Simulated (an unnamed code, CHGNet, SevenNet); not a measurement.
L1₂ (Cu3Au-type) Cu₃Au: properties by level of theory

Reference values: lattice constant a 3.75 Å (measured, temperature not stated, not corrected to a static lattice; as tabulated in Nepal et al. (2019), arXiv:1905.09348); formation enthalpy -0.074 eV/atom (measured, 320 K, not corrected to a static lattice; as tabulated in Nepal et al. (2019), arXiv:1905.09348).

```tsv
level (code)	equilibrium lattice constant a (Å)	formation enthalpy (eV/atom)
CHGNet 0.3.0	3.772	-0.037
SevenNet-0	3.774	___
PBE (unnamed code)	___	-0.041
RPBE (unnamed code)	3.822	-0.043
PBE-D3(BJ) (unnamed code)	___	-0.031
HSE06 (unnamed code)	3.773	-0.080
```

### Question
What belongs in the gaps?

### Answer

- SevenNet-0, formation enthalpy (eV/atom): -0.019
- PBE (unnamed code), equilibrium lattice constant a (Å): 3.780
- PBE-D3(BJ) (unnamed code), equilibrium lattice constant a (Å): 3.719

Differences from the reference values (errors of the level alone only where the reference is corrected to a static lattice):

```csv
level,lattice constant a (%),formation enthalpy (eV/atom)
CHGNet 0.3.0,+0.59,+0.037
SevenNet-0,+0.64,+0.055
PBE,+0.80,+0.033
RPBE,+1.92,+0.031
PBE-D3(BJ),-0.83,+0.043
HSE06,+0.61,-0.006
```

Nearest: lattice constant a, not ranked (reference at room or unstated temperature); formation enthalpy, HSE06 (0.006 eV/atom from the measured value, the other levels 0.031 eV/atom or more).

Machine-learned potentials (CHGNet 0.3.0, SevenNet-0) are trained on DFT data: a solid inside that data is no test of them.

Caveats: exact exchange on metals is sensitive to the k mesh and can open a false gap (HSE06); the run warned that the count of filled bands differs between k points (HSE06). The unnamed code's density-functional and Hartree–Fock values are scalar-relativistic unless marked +SOC, with PAW data made under PBE.

Differences are worked out from the printed values.

Computed values are for the static lattice.
